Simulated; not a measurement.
Variants of one calculation on YSe (Fm-3m, 2 atoms in the cell)

```yaml
crystal:
  lattice:
    - [0.00000, 2.85150, 2.85150]
    - [2.85150, 0.00000, 2.85150]
    - [2.85150, 2.85150, 0.00000]
  atoms:
    - { symbol: Se, position: [0.00000, 0.00000, 0.00000] }
    - { symbol: Y, position: [0.50000, 0.50000, 0.50000] }
```

Base run A: PBEsol, default PAW files made with PBE, self-consistent single point.

Its settings: kpoints.mp_grid.grid = 7 7 7; hamiltonian.xc = pbesol; hamiltonian.pseudopotentials = {kind: paw} (the program's default PAW files); scf.occupations.method = cold; scf.occupations.width = 0.136 eV.

The starting cell comes from a database of published, mostly measured structures (it also holds non-ambient and calculated ones), without a prior relaxation at this level. The program's pressure includes its estimate of the finite-basis (Pulay) stress.

ΔF is the free energy per atom less that of run A. A dash stands where there is no value to compare (another energy zero or no entropy term, no result, no spin, no clean gap, or a mesh too coarse for one). Absolute energies have different zeros for different potentials, functionals, Hubbard and dispersion terms and are not compared across them.

```csv
run,change,ΔF (meV/atom),pressure (GPa),k-points
A,base,0.00,-0.54,20
B,kpoints.mp_grid.grid: 7 7 7 → 5 5 5,-9.2,-0.53,10
C,crystal.symmetry.detect: default → false,0.00,-0.54,172
D,scf.occupations.width: 0.136 eV → 0.03 eV,1.48,-0.55,20
E,scf.occupations.width: 0.136 eV → 0.01 eV,1.79,-0.57,20
F,scf.convergence.dr2_threshold: default (1e-07 eV) → 0.01 eV,0.02,-0.53,20
G,hamiltonian.dispersion: default → d3bjatm [PBEsol-D3BJ-ATM],–,-3.24,20
H,magnetization.noncollinear: default → true; magnetization.spin_orbit: default → true [PBEsol with spin-orbit coupling],–,-0.54,20
I,scf.mixing.algorithm: default (the program chose MSR1) → broyden; scf.mixing.beta: default → 0.02,0.00,-0.54,20
J,scf.mixing.algorithm: default (the program chose MSR1) → broyden,0.00,-0.54,20
K,scf.eigensolver.kind: default (the program chose band_cg) → davidson,0.00,-0.54,20
```

Run K against A: The free energy stays essentially unchanged (within 1 meV/atom) and the pressure stays at -0.54 GPa.

Run D against A: The free energy rises by 1.5 meV/atom and the pressure hardly changes (-0.54 to -0.55 GPa).

Run E against A: The free energy rises by 1.8 meV/atom and the pressure hardly changes (-0.54 to -0.57 GPa).

The shifts in runs D and E hold for the 7 7 7 mesh only. They are smaller than the 9.2 meV/atom between the 5 5 5 and 7 7 7 meshes, so they may come largely from the coarse mesh and not from the smearing itself.

Keys are those of the program.
